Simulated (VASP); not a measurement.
BP: transverse stress against strain

BP (zinc blende, F-43m, 11.552 Å³/atom and stress up to 0.01 GPa in the relaxed cell, cube axes along x, y and z) under a strain ε along a cube axis (axis z), the other axes held. PBEsol in VASP (plane waves, PAW), 600 eV, 12×12×12 Γ-centred mesh, Gaussian smearing 0.05 eV; ions are relaxed, or left where forces stay under 0.02 eV/Å, within the symmetry of each cell. Stress is positive for a compressed cell.

Here s stands for strain and y for stress xx.

```
strain (%)  stress xx (GPa)
----------  ---------------
-1.50                  1.30
-1.00                  0.85
-0.50                  0.41
0.00                   0.00
0.50                  -0.39
1.00                  -0.77
1.50                  -1.12
3.00                      ?
```

Fit y of the 7 rows that show it with a straight line. Means: s 0, y 0.040. About the means, the sum of products is -5.6500 and the sum of squares of s is 7.0000; the slope is their ratio. Least squares gives y = 0.040 - 0.8071·s. Residuals (row less fit): 0.049, 0.003, -0.034, -0.040, -0.026, -0.003, 0.051; standard error 0.041 (degrees of freedom: 5). The slope gives the elastic constant C12 = 81 ± 2 GPa (± standard error of the fit, which holds the terms cut off).

### Question
What does the fit predict for y at s = 3.00, and how far is the calculated value from it?

### Answer
y = 0.040 - 0.8071 × 3.0 = -2.381 GPa. The calculation gives -2.08 GPa, 0.301 GPa above the prediction (8.9 % of the range of y in the table). The row lies outside the fitted rows, so this is an extrapolation. From the scatter of the fitted rows alone, a prediction at this place has a standard error of 0.064 GPa, so the miss is 4.7 times that.

A polynomial of degree 2 through the 12 other runs of the series gives -2.07 there, so most of the miss is curvature that the fit leaves out. Rows are the converged runs of the series near zero and its far end, less any whose ions stayed unrelaxed beside relaxed ones; series whose fitted rows scatter by over a few per cent of the range, as at a crossing or softening among them, aren't shown in this form. Most that stay on the fit to the last digits aren't either.
